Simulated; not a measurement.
Consider the following.

```xyz
2
Lattice="0.0000 2.9798 2.9351 2.9798 0.0000 2.9351 2.9798 2.9798 0.0000" Properties=species:S:1:pos:R:3 pbc="T T T"
In     0.0000     0.0000     0.0000
P      1.4899     1.4899     1.4675
```

No spin polarisation.

Calculations: PBE (PAW, scalar-relativistic without spin-orbit coupling). k-mesh 10×10×10 (Γ-centred); smearing 0.05 eV (Fermi–Dirac).

What is the computed electron mass?

0.040 mₑ along z, 0.044 mₑ across (at Γ).

What valence-band top at Γ (three highest levels, from the VBM) does the calculation give?

0.00, -0.07, -0.07 eV.

What is the computed stress (xx, yy, zz, yz, xz, xy; compression positive)?

(0.72, 0.72, 1.32, 0.00, 0.00, 0.00) GPa.

What band gap does the calculation give?

0.48 eV.

The cells carry an imposed strain or load. Masses are band curvatures over ±0.01 Å⁻¹ around the edge. No phonon test of stability was made. The cell was made from InP in the zinc blende structure (space group F-43m, No. 216) by this change: uniaxial strain ε_zz = −1.50 %.
